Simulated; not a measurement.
The reference is La$_{2}$O$_{3}$ (space group P-3m1, No. 164; a = 3.9061 Å, c = 6.0400 Å).

The change: S takes the place of O on all its sites; the structure is relaxed again.

Levels (PAW): PBEsol (420 eV, no spin-orbit coupling); r2SCAN (500 eV, no SOC).

The geometry is relaxed with PBEsol.

| Quantity | Result |
|---|---|
| PBEsol gap character | direct at Γ |
| PBEsol pressure | 0.00 GPa |
| PBEsol lowest conduction level above the VBM at special points | Γ 2.11 eV; M 2.21 eV; K 2.26 eV; A 2.61 eV |

Question: What does r2SCAN give at this geometry for the gap character, pressure and lowest conduction level above the VBM at special points?

Answer: The gap character stays direct at Γ; the pressure goes from zero to 3.38 GPa; the lowest conduction level above the VBM at special points goes from Γ 2.11 eV; M 2.21 eV; K 2.26 eV; A 2.61 eV to Γ 2.57 eV; M 2.68 eV; K 2.65 eV; A 3.07 eV.

Single points use the geometry relaxed with PBEsol. Their cutoffs differ, which shifts pressures a little. Whether these cells are dynamically stable was not tested. As relaxed here, La2S3 is a hypothetical phase, not in the database extracts checked.
